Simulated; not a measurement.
Consider the following.

```yaml
crystal:
  lattice:
    - [2.47200, 0.00000, 0.00000]
    - [-1.23600, 2.14081, 0.00000]
    - [0.00000, 0.00000, 4.02114]
  atoms:
    - { symbol: Co, position: [0.33333, 0.66667, 0.25000] }
    - { symbol: Co, position: [0.66667, 0.33333, 0.75000] }
```

Space group of this cell: P6_3/mmc, hcp (Mg type). The cell is taken as given; by PBEsol its mean pressure is -5.8 GPa.

Signs of the converged moments (0: under 0.4 μB), in the order of the atoms: + +.

All runs by the program, plane waves and PAW, couplings at constrained moments in the imposed ferromagnetic order; the base is PBEsol.

The couplings belong to E = −Σ(i≠j) J_ij e_i·e_j (unit vectors, each pair twice).

```csv
run,"moment of Co1 (μB, in a sphere of 0.41 times the shortest bond)",J to Co2 at 2.47 Å in the base (meV),mean-field T (K),Tyablikov T (K)
base,1.65,19.3,1800,1400
LDA in place of PBEsol,1.60,…,…,…
PBE in place of PBEsol,…,…,…,1400
lattice scaled by 0.98,1.60,19.9,1800,1300
lattice scaled by 1.02,1.70,18.2,1800,1300
```

Complete the blanks.


- LDA in place of PBEsol, J to Co2 at 2.47 Å in the base (meV): 18.4
- LDA in place of PBEsol, mean-field T (K): 1700
- LDA in place of PBEsol, Tyablikov T (K): 1200
- PBE in place of PBEsol, moment of Co1 (μB, in a sphere of 0.41 times the shortest bond): 1.66
- PBE in place of PBEsol, J to Co2 at 2.47 Å in the base (meV): 19.6
- PBE in place of PBEsol, mean-field T (K): 1900
